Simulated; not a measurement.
Cohesive energy of BeF2 (P3₁21, No. 152) at several levels of theory

No measured value is used here.

```tsv
level (code)	value (eV/atom)	cell (Å³/atom)
LDA	6.01	10.19
PBE	___	11.98
PBEsol	5.49	11.36
r²SCAN	5.36	10.83
HSE06	5.17	11.53
```

### Question
What belongs in the gaps?

### Answer

- PBE, value (eV/atom): 5.27

Each level is taken at its own relaxed cell. Cutoffs and k meshes differ between the levels. The program's density-functional and Hartree–Fock values are scalar-relativistic unless marked +SOC, with PAW data made under PBE.
